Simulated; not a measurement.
The complex Al vacancy + Mg on the Al site in fcc Al (the Al site; Al 2.86 Å away) and its isolated parts, neutral cells.

The numbers are results of PBE, PAW (plane waves to 420 eV), not measurements. Set-up: 108-site cell; 4×4×4 shifted k-points; not converged in cell size; the relaxation kept the symmetry of the starting site.

```tsv
defect	charge	E_f, elements as references (eV)
Al vacancy	0	0.58
Mg on the Al site	0	0.07
```

Q: Is the complex bound, and by how much?

A: The complex has E_f = 0.644 eV, and its isolated parts 0.577 and 0.066 eV. The binding energy is zero to within 0.01 eV, so there is no clear binding.
